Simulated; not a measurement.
Consider the energy change from cell B to cell A (net 1 Al taken out, other atoms rearranged). Reaction: cell B → cell A + Al (fcc). Negative: the products are lower in energy.

Cell A: a cell of composition Al130Cu, 2.64 g/cm³, two tilted grains of fcc Al that meet at grain boundaries, with Cu at one of them, unstrained in plane, with a, b and their angle held at those of Al (fcc, Fm-3m); spin state with PBE: run without spin, k-point mesh 5×3×2.
```xyz
131
Lattice="8.0811 0.0000 0.0000 0.0000 12.7674 0.5042 0.0000 0.9076 21.7845" Properties=species:S:1:pos:R:3 pbc="T T T"
Cu     0.0000     7.8325     2.8627
Al     0.0000     3.9148     1.4091
Al     0.0000    -0.1883     0.0224
Al     1.5656     6.0304     1.9085
Al     1.9434     1.9111     0.1126
Al     2.0103     9.5579     3.3911
Al     2.0246     8.3608     0.3617
Al     2.1091     3.3081     2.8771
Al     2.0179    12.1305     2.2369
Al     0.0000     1.3410     2.2972
Al     0.0000    10.1022     1.7168
Al     0.0000     6.3438     6.3380
Al     0.0000     2.6761     4.7198
Al     0.0000    11.5420     4.1151
Al     1.9862     4.4871     5.4625
Al     2.0302     0.7209     4.1619
Al     2.0219     8.2548     7.1166
Al     1.9408     7.0208     4.4610
Al     2.0160     1.8786     6.7031
Al     2.0149    10.8289     5.9366
Al     0.0000     3.7645     7.3667
Al     0.0000     0.0011     6.0600
Al     0.0000     8.9365     5.2636
Al     0.0000     4.9864     9.9755
Al     0.0000     1.1215     8.5539
Al     0.0000    10.1199     7.8727
Al     2.0271     3.1121     9.2500
Al     2.0292    11.9971     8.4990
Al     2.0016     6.8988    10.8480
Al     2.0351     5.6884     8.1840
Al     2.0194     0.5040    10.4326
Al     2.0145     9.4070     9.8697
Al     0.0000     2.4589    10.9365
Al     0.0000    11.1973    10.4555
Al     0.0000     7.5875     9.0092
Al     0.0000     8.4514    20.0312
Al     0.0000     4.5610    20.6935
Al     1.9225     6.5791    20.7091
Al     2.0265    10.3639    19.2330
Al     2.0980     4.0901    19.1144
Al     2.0249    12.9289    20.5798
Al     0.0000     6.0882    18.4860
Al     0.0000     2.1320    19.5626
Al     0.0000    10.9848    20.9513
Al     0.0000     7.4104    15.9111
Al     0.0000     3.5335    17.1884
Al     0.0000    12.3397    18.6219
Al     2.0382     5.4652    16.6055
Al     2.0221     1.5703    17.6849
Al     2.0222     9.2614    15.2067
Al     2.0317     7.9224    17.9719
Al     2.0173     2.9728    15.2407
Al     2.0216    11.7235    16.7210
Al     0.0000     4.8600    14.7322
Al     0.0000     0.9576    15.7921
Al     0.0000     9.7978    17.3018
Al     0.0000     6.0571    12.3982
Al     0.0000     2.4140    13.4996
Al     0.0000    11.1016    14.7605
Al     2.0354     4.0816    12.2868
Al     2.0201    13.2004    14.3833
Al     2.0224     6.7999    14.0168
Al     2.0165    10.6783    12.5552
Al     0.0000    12.7417    12.6533
Al     0.0000     8.7418    12.9972
Al     4.0406     7.7521     2.6661
Al     4.0406     6.0829     0.6036
Al     4.0406    -0.1412     0.0144
Al     6.5156     6.0304     1.9085
Al     6.1378     1.9111     0.1126
Al     6.0709     9.5579     3.3911
Al     6.0565     8.3608     0.3617
Al     5.9721     3.3081     2.8771
Al     6.0633    12.1305     2.2369
Al     4.0406     5.1877     3.4975
Al     4.0406     1.5152     2.1467
Al     4.0406    10.2086     1.7156
Al     4.0406     6.3520     6.2659
Al     4.0406     2.6026     4.8132
Al     4.0406    11.5883     4.1040
Al     6.0949     4.4871     5.4625
Al     6.0510     0.7209     4.1619
Al     6.0592     8.2548     7.1166
Al     6.1404     7.0208     4.4610
Al     6.0651     1.8786     6.7031
Al     6.0662    10.8289     5.9366
Al     4.0406     3.7805     7.3513
Al     4.0406    -0.0338     6.0897
Al     4.0406     8.9338     5.2452
Al     4.0406     4.9778     9.9881
Al     4.0406     1.1539     8.5434
Al     4.0406    10.1080     7.8701
Al     6.0541     3.1121     9.2500
Al     6.0519    11.9971     8.4990
Al     6.0795     6.8988    10.8480
Al     6.0460     5.6884     8.1840
Al     6.0617     0.5040    10.4326
Al     6.0667     9.4070     9.8697
Al     4.0406     2.4523    10.9411
Al     4.0406    11.1652    10.4848
Al     4.0406     7.5895     9.0430
Al     4.0406     8.4421    20.0088
Al     4.0406     4.5484    21.1847
Al     6.1586     6.5791    20.7091
Al     6.0547    10.3639    19.2330
Al     5.9831     4.0901    19.1144
Al     6.0563    12.9289    20.5798
Al     4.0406     6.0260    18.6399
Al     4.0406     2.1763    19.5905
Al     4.0406    10.9861    20.9519
Al     4.0406     7.3812    15.9645
Al     4.0406     3.5162    17.1477
Al     4.0406    12.3652    18.6319
Al     6.0429     5.4652    16.6055
Al     6.0591     1.5703    17.6849
Al     6.0590     9.2614    15.2067
Al     6.0494     7.9224    17.9719
Al     6.0638     2.9728    15.2407
Al     6.0595    11.7235    16.7210
Al     4.0406     4.8561    14.6942
Al     4.0406     0.9456    15.7930
Al     4.0406     9.8132    17.2888
Al     4.0406     6.1093    12.3792
Al     4.0406     2.4016    13.5066
Al     4.0406    11.1105    14.7782
Al     6.0457     4.0816    12.2868
Al     6.0610    13.2004    14.3833
Al     6.0588     6.7999    14.0168
Al     6.0646    10.6783    12.5552
Al     4.0406    12.7274    12.6579
Al     4.0406     8.7654    13.0583
```

Cell B: a cell of composition Al131Cu, 2.65 g/cm³, two tilted grains of fcc Al that meet at grain boundaries, with Cu at one of them, unstrained in plane, with a, b and their angle held at those of Al (fcc, Fm-3m); spin state with PBE: run without spin, k-point mesh 5×3×2.
```
Al131Cu
1.0
    8.08113     0.00000     0.00000
    0.00000    12.76846     0.47769
    0.00000     0.85985    21.86294
Cu Al
1 131
Cartesian
  0.00000   7.81881   2.94714
  0.00000   3.97134   1.36549
  0.00000  -0.17208   0.02637
  1.61857   6.21544   1.71581
  1.90508   1.95873   0.13747
  2.02925   9.54671   3.34610
  2.05978   8.47389   0.22849
  2.13112   3.37615   2.89035
  2.02339  12.14997   2.20593
  0.00000   5.24012   3.79102
  0.00000   1.38888   2.31034
  0.00000  10.07122   1.68931
  0.00000   6.38918   6.41162
  0.00000   2.60672   4.81228
  0.00000  11.54774   4.07101
  2.01497   4.48247   5.59141
  2.03020   0.73201   4.16822
  2.01742   8.27512   7.13509
  2.03029   7.05875   4.47944
  2.01662   1.86750   6.74448
  2.02172  10.83546   5.90063
  0.00000   3.76289   7.44296
  0.00000  -0.01935   6.08212
  0.00000   8.95646   5.27490
  0.00000   4.97475  10.03887
  0.00000   1.11730   8.58600
  0.00000  10.13185   7.87460
  2.02290   3.09784   9.30554
  2.02404  11.99915   8.48406
  2.00891   6.93602  10.90882
  2.02274   5.70161   8.25621
  2.01717   0.49018  10.46943
  2.01733   9.42387   9.84898
  0.00000   2.42491  10.98382
  0.00000  11.20893  10.45030
  0.00000   7.60322   9.07103
  0.00000   8.36007  20.11244
  0.00000   4.59069  20.72798
  2.08090   6.53890  20.82782
  2.01373  10.32345  19.27100
  2.05260   4.01682  19.10056
  2.01493  12.91122  20.61640
  0.00000   6.05663  18.52955
  0.00000   2.10877  19.63873
  0.00000  10.94700  20.99729
  0.00000   7.37040  15.95307
  0.00000   3.46865  17.20479
  0.00000  12.30151  18.66264
  2.03332   5.41949  16.63433
  2.00486   1.50648  17.71416
  2.02543   9.22503  15.25922
  2.03133   7.87800  18.02032
  2.01887   2.91366  15.27397
  2.01971  11.67184  16.74806
  0.00000   4.80765  14.76105
  0.00000   0.88593  15.82540
  0.00000   9.75380  17.35579
  0.00000   6.04362  12.44224
  0.00000   2.35315  13.54359
  0.00000  11.06198  14.79060
  2.02950   4.05433  12.34213
  2.02099  13.13793  14.39279
  2.02489   6.76122  14.05940
  2.02020  10.62696  12.55055
  0.00000  12.69999  12.66650
  0.00000   8.70978  13.09481
  4.04057   7.60517   2.38875
  4.04057   5.00442   1.15726
  4.04057  -0.07390   0.00025
  6.46256   6.21544   1.71581
  6.17605   1.95873   0.13747
  6.05188   9.54671   3.34610
  6.02136   8.47389   0.22849
  5.95002   3.37615   2.89035
  6.05774  12.14997   2.20593
  4.04057   5.22347   3.82375
  4.04057   1.52032   2.17078
  4.04057  10.20835   1.67379
  4.04057   6.39927   6.41732
  4.04057   2.58306   4.85765
  4.04057  11.59177   4.06323
  6.06617   4.48247   5.59141
  6.05093   0.73201   4.16822
  6.06371   8.27512   7.13509
  6.05085   7.05875   4.47944
  6.06452   1.86750   6.74448
  6.05941  10.83546   5.90063
  4.04057   3.76732   7.44142
  4.04057  -0.02775   6.09554
  4.04057   8.93546   5.19466
  4.04057   4.97350  10.03701
  4.04057   1.13236   8.58826
  4.04057  10.11377   7.83844
  6.05824   3.09784   9.30554
  6.05710  11.99915   8.48406
  6.07223   6.93602  10.90882
  6.05839   5.70161   8.25621
  6.06397   0.49018  10.46943
  6.06380   9.42387   9.84898
  4.04057   2.42683  10.98469
  4.04057  11.18181  10.45327
  4.04057   7.60966   9.09088
  4.04057   8.41015  20.08458
  4.04057   4.32878  20.95467
  6.00023   6.53890  20.82782
  6.06741  10.32345  19.27100
  6.02853   4.01682  19.10056
  6.06621  12.91122  20.61640
  4.04057   5.98811  18.66050
  4.04057   2.04273  19.53972
  4.04057  11.00020  20.97386
  4.04057   7.34203  15.99824
  4.04057   3.46428  17.17011
  4.04057  12.29313  18.63517
  6.04782   5.41949  16.63433
  6.07627   1.50648  17.71416
  6.05570   9.22503  15.25922
  6.04980   7.87800  18.02032
  6.06227   2.91366  15.27397
  6.06142  11.67184  16.74806
  4.04057   4.80400  14.72979
  4.04057   0.88563  15.82795
  4.04057   9.75072  17.35274
  4.04057   6.07418  12.42203
  4.04057   2.34298  13.54241
  4.04057  11.07142  14.79975
  6.05164   4.05433  12.34213
  6.06015  13.13793  14.39279
  6.05624   6.76122  14.05940
  6.06094  10.62696  12.55055
  4.04057  12.69136  12.66092
  4.04057   8.71764  13.13582
```

Reference: Al (fcc, Fm-3m), 4 atoms in the cell, the relaxed perfect crystal repeated, atoms not moved again, k-point mesh 5×3×55 on the run's own vectors.

Plane-wave PAW calculations with the program, its PAW set soft_1, cutoff 420 eV, 500 eV for r2SCAN. The structures are at rest with PBE, within the held lattices; other levels are single points on them. Neutral cells; Fermi-Dirac smearing of at most 0.10 eV in the solids, energies taken to zero width. The lattices are those relaxed with PBE or held as stated, so at other levels the solids can be strained, which adds to the spread. Larger cells are relaxed from a start prepared with the learned potential CHGNet, on a coarser mesh till forces fall under 0.03 eV/Å, which some starts already meet. A dispersion term (D3(BJ), or D4 for r2SCAN) was computed beside these levels and is taken off wherever the name lacks it. Space groups of crystals are read within 0.01 Å. Static lattices, no vibrational contributions. No structure search was made; lower ones may exist. Values are for these cell sizes. Cell A has symmetry Pm within 0.02 Å and got no random move, so less symmetric positions, which may lie lower, weren't tried. Cell B has symmetry Pm within 0.02 Å and got no random move, so less symmetric positions, which may lie lower, weren't tried.

Question: Predict the value from PBE.

Answer: 0.36 eV, for cell B → cell A + Al (fcc).

Question: How does the value move with the functional?

Answer: 
```json
[
 {"Method": "r2SCAN", "value (eV)": "0.30", "less PBE": "-0.06"}
]
```

The levels shown span 0.06 eV, from r2SCAN (0.30) to PBE (0.36).
